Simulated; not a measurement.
## Effect of biaxial strain +2.50 %, plane normal [001], relaxed out of plane on MgTe

Base system: MgTe in the zinc blende structure (space group F-43m, No. 216; a = 6.509 Å). Axes: x, y, z lie along the cube axes.

Perturbation: tensile biaxial strain of 2.50 % in the plane normal to [001], as in epitaxy on a mismatched substrate; the out-of-plane cell vector and the atoms relax.

Calculations: PBE (PAW; 420 eV plane waves; no spin-orbit coupling). Settings: 9×9×9 k-points, 0.05 eV Fermi–Dirac smearing.

The volume per atom increases by 0.50 Å³, from 34.48 Å³ to 34.98 Å³ and the space group changes from F-43m (No. 216) to I-4m2 (No. 119). The shortest interatomic distance goes up by 0.016 Å (2.819 Å → 2.835 Å) and the energy increases by 4.5 meV/atom. The pressure (mean of the normal stresses, compression positive) decreases by 5.3 kbar to -5.4 kbar and the band gap drops by 0.18 eV (2.33 eV → 2.15 eV). The gap character is still direct at Γ and the electron mass is still 0.17 mₑ (at Γ). The hole mass comes out as 0.20 mₑ out of plane, 0.87 mₑ in plane (at Γ) and the valence-band top at Γ (three highest levels, from the VBM) goes from 0.00, 0.00, 0.00 eV to 0.00, -0.14, -0.14 eV. The out-of-plane strain comes out as -3.43 % and the ratio −ε⊥/ε∥ is 1.37. The mean in-plane stress (compression positive) amounts to -0.8 GPa.

Final structure (turned so that z lies along the plane normal):

```xyz
2
Lattice="4.7179 0.0000 0.0000 0.0000 4.7179 0.0000 2.3589 -2.3589 3.1431" Properties=species:S:1:pos:R:3 pbc="T T T"
Mg     0.0000     0.0000     0.0000
Te     4.7179     2.3589     1.5716
```

With Te present, leaving out spin-orbit coupling can change the band edges. Effective masses come from finite differences of ±0.01 Å⁻¹. Whether these cells are dynamically stable was not tested. Labels are those of the standard path for the cell's own space group.
